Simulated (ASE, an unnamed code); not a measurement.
A thermal frame of CoSi2, cell Co32Si64, first heated far above this temperature, then brought to it [in the CHGNet run: it was liquid; mean temperature 1756 K (target 1730 K); density 4.46 g/cm³, volume +11 % from the start crystal's; mean pressure 0.6 GPa against a target of 0], from MD with the machine-learned potential CHGNet 0.3.0 in ASE at 1730 K. Level of theory: PBE (plane waves, PAW; the unnamed code).

| Property | Value |
|---|---|
| plane-wave cutoff | 420 eV |
| k-points | one point, (1/4, 1/4, 1/4) |
| Fermi-Dirac width | 0.149 eV |
| spin | not polarised; no spin-orbit coupling |

A check of the k-sampling: on the last frame of the same run a denser mesh moved the PBE forces by 0.038 eV/Å rms, the static pressure by -0.01 GPa and the free energy by 0 meV/atom.

```xyz
96
Lattice="11.1065 0.0000 0.0000 0.0000 11.1065 0.0000 0.0000 0.0000 11.1065" Properties=species:S:1:pos:R:3 pbc="T T T"
Co     1.2164    -3.4465     2.4634
Si    -2.5306     1.9694     5.0052
Si     6.5054    -1.5037     4.2756
Co    -0.0919     1.6634     6.8182
Si    -2.1921     0.0677    -0.5007
Si     0.6174     5.5423     1.8212
Co     4.0212     2.1747     1.5403
Si     4.7389     9.8792     1.2655
Si     5.9902     0.5970     3.8150
Co     2.3419     2.5751    -0.6621
Si     2.5768     1.8662     3.0814
Si     0.7870     3.7994     4.4088
Co     1.0995    -1.5670     7.6681
Si    -2.0855     2.8348     7.3299
Si     3.5388     0.7750    11.2891
Co    -0.0766    -0.4541    10.4935
Si     1.8489    -3.9379    11.6792
Si     1.0756     3.6809     7.4205
Co     5.0640    -0.1509     8.3184
Si     3.4883     1.5734     8.2365
Si     1.7801     0.4734     6.9793
Co     2.2122     1.8572     5.4081
Si     4.4261    -1.5234     9.8495
Si     2.2239     6.4059     9.3298
Co    -1.3657     6.4754     1.6421
Si     2.9005     8.9311     3.1078
Si     0.8424     7.4988     7.5795
Co     4.0458     7.0210     4.3631
Si    -1.1944     5.0210    -1.1887
Si     1.5026     8.9098    -1.0961
Co     8.5100     8.2820     3.8447
Si     4.5372     7.3125    -1.9410
Si     4.2943     8.9255     5.3554
Co     3.8223     5.8972    -0.2591
Si     2.9643     5.5208     5.6002
Si     5.4474     7.2594     6.8578
Co    -1.2786     4.9836     7.6460
Si    -0.7202     8.8381    14.0475
Si    -3.5962     5.1101     9.1447
Co    -0.0081     6.8590    10.3266
Si    -1.2359     4.3732     5.4484
Si     2.3185     3.5402    12.7074
Co     0.7932     4.8391     9.2466
Si     8.1734     6.4199     6.7950
Si     6.3778     7.1027     4.2595
Co     2.9384     7.2084     6.9574
Si     4.1922     6.9856    12.9498
Si     4.0478    14.1709     4.8612
Co     8.3175    -2.0548    -1.4454
Si     5.6446     4.5902     7.5691
Si     3.7683     0.1603     4.4045
Co     0.4004     2.9298     2.5493
Si     6.7426    -0.4569     6.4682
Si     9.0921     3.7649     2.1119
Co     9.3285     1.9342     0.7577
Si     5.8857     3.0133     2.4535
Si     8.7648     0.9345     2.8895
Co    10.0202    -0.4517     4.1683
Si    11.2748     1.0085     1.5633
Si    11.4434     1.5690     4.3482
Co     2.6086    -0.0361     9.3549
Si     4.8443     3.5894    10.6031
Si     6.7284    -0.4428     9.8418
Co     6.3972     3.1978     8.8393
Si     7.6699     1.6143     8.6882
Si     3.2800     4.1894     8.8589
Co     3.4968     3.7385     6.7517
Si     5.3078     2.0825     6.6859
Si    11.4500     1.3837     9.3115
Co     6.4276     2.7571     4.6397
Si    10.3637    -1.7199     8.6663
Si     7.7837     3.3864    11.1125
Co     4.5493     4.6396     1.5543
Si    12.5624     7.4683     4.8073
Si     7.7144     4.5971     4.1693
Co     2.6414    10.6804     1.9694
Si     8.0209     9.2490     2.1239
Si     6.4437    11.9653     1.2335
Co    10.1853     6.9496     5.9631
Si     9.0186     7.4519    -0.1712
Si     8.0397     6.2812     2.7497
Co     9.8802    10.6963     1.4026
Si    11.1042     3.3388     0.1888
Si    10.8892    10.7635     6.2764
Co     6.1187     5.5029     5.7772
Si     7.1240     8.5308     8.0111
Si     0.9545     9.6401    12.0643
Co     6.8417     7.3109    10.0911
Si     9.0494     9.1831     5.9326
Si     4.7540    16.1799     3.9350
Co     8.5516    10.4644     7.9278
Si    14.3881     9.9356     7.1937
Si    10.2313     6.5603     3.6679
Co     8.2809     5.2915     0.2619
Si     9.6626     7.1038     8.5423
Si     5.9544     6.0097    11.4996
```

Question: Give the forces on all atoms (eV/Å), the static pressure (no kinetic part).

Answer: 
```csv
atom,Fx Fy Fz
Co1,-2.069 0.581 2.383
Si2,-0.093 0.377 0.859
Si3,0.838 -1.486 0.842
Co4,-0.028 2.717 0.364
Si5,-0.921 0.416 -1.215
Si6,0.265 -1.744 0.202
Co7,1.450 0.931 -0.226
Si8,0.063 -0.570 -0.091
Si9,0.577 2.264 -0.935
Co10,-0.455 0.311 -0.711
Si11,-1.234 -1.811 1.425
Si12,1.101 2.247 2.133
Co13,2.270 1.470 0.318
Si14,1.017 0.471 -0.259
Si15,-1.130 -2.303 -2.224
Co16,0.933 0.060 -2.277
Si17,2.001 -0.689 -2.125
Si18,-0.061 -0.414 -0.670
Co19,0.483 1.337 -1.902
Si20,0.441 1.783 0.020
Si21,-0.132 0.786 1.096
Co22,1.099 0.982 -0.800
Si23,-0.752 -0.307 0.945
Si24,0.501 0.969 -0.465
Co25,2.882 0.975 -1.588
Si26,0.989 -1.104 0.847
Si27,-1.402 -2.021 -0.984
Co28,-0.709 1.157 -0.773
Si29,-1.119 -0.550 0.516
Si30,0.393 0.647 -2.272
Co31,-1.057 -1.218 3.244
Si32,0.385 -0.210 -0.036
Si33,0.420 1.133 -0.207
Co34,-1.421 0.024 -1.052
Si35,-0.889 -1.178 -0.135
Si36,-0.736 0.194 0.609
Co37,-0.565 -0.441 -0.069
Si38,1.633 1.668 -1.418
Si39,0.503 0.715 0.327
Co40,0.858 0.578 0.393
Si41,-0.119 1.111 0.003
Si42,0.349 2.323 -2.310
Co43,1.468 -2.511 0.406
Si44,-1.284 -0.578 -0.909
Si45,0.233 0.569 -0.348
Co46,0.672 2.241 0.298
Si47,-0.367 0.055 0.535
Si48,0.671 -0.371 -2.064
Co49,1.862 0.321 1.746
Si50,-1.938 0.092 -0.338
Si51,-1.462 -0.833 0.256
Co52,-0.868 1.073 -2.303
Si53,-0.236 0.370 0.886
Si54,0.216 0.639 -0.039
Co55,0.267 0.096 0.504
Si56,0.253 0.550 0.364
Si57,-0.271 -0.059 -1.133
Co58,-0.444 0.457 0.360
Si59,3.118 0.222 0.622
Si60,-1.730 -2.871 0.011
Co61,-0.905 -0.479 0.255
Si62,-0.383 -0.360 0.460
Si63,-0.297 -0.114 0.243
Co64,-0.847 -0.343 2.622
Si65,0.980 -2.924 0.374
Si66,-0.931 0.006 1.662
Co67,-0.699 -0.688 2.334
Si68,1.206 0.005 1.223
Si69,0.941 0.432 -0.680
Co70,-0.534 -0.130 0.425
Si71,-0.593 0.772 0.426
Si72,-1.615 -3.559 -1.280
Co73,0.287 0.048 1.173
Si74,-0.363 -0.572 0.721
Si75,0.052 -1.714 1.333
Co76,0.885 2.845 0.741
Si77,-0.171 1.830 -2.495
Si78,-0.400 -0.225 0.054
Co79,0.266 0.376 -0.115
Si80,-0.651 0.241 0.658
Si81,-2.716 0.096 -1.142
Co82,-2.151 -3.460 1.955
Si83,1.266 -0.497 -1.005
Si84,-1.859 -2.422 -0.576
Co85,0.998 0.339 -1.839
Si86,-0.668 -0.498 -1.076
Si87,0.121 -0.184 3.364
Co88,-0.036 -1.010 -1.283
Si89,0.149 -0.155 -0.219
Si90,0.412 -1.996 -2.374
Co91,-0.950 1.921 -2.322
Si92,1.750 -1.321 0.984
Si93,1.255 -0.314 3.138
Co94,-1.418 2.785 1.054
Si95,0.146 0.457 -0.427
Si96,0.752 -0.823 1.000
```
static pressure (no kinetic part): 3.17 GPa
